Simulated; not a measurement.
Base system: Mg in the hcp (Mg type) structure (space group P6_3/mmc, No. 194).

```
Mg
1.0
    3.16673     0.00000     0.00000
   -1.58337     2.74247     0.00000
    0.00000     0.00000     5.18900
Mg
2
Direct
  0.66667   0.33333   0.25000
  0.33333   0.66667   0.75000
```

Method: PBEsol (PAW, spin-orbit coupling left out), 17×17×9 k-mesh. The c/a ratio of the relaxed cell still depends on the k-mesh; the volume hardly does.

One change was made to it. Results:

| quantity | base | after |
|---|---|---|
| volume per atom | 22.53 Å³ | 20.40 Å³ |
| shortest interatomic distance | 3.167 Å | 3.067 Å |

Name the change that was made.
(A) pressure 9 GPa
(B) pressure 2.1 GPa
(C) pressure 0.9 GPa
(D) pressure 4.5 GPa

D, pressure 4.5 GPa. For comparison, the shortest interatomic distance in the other runs: pressure 2.1 GPa gives 3.115 Å; pressure 0.9 GPa gives 3.143 Å; pressure 9 GPa gives 2.992 Å.

Load acts through the strain it causes; cell and atoms are relaxed under it. Whether these cells are dynamically stable was not tested. Competing high-pressure phases were not computed.
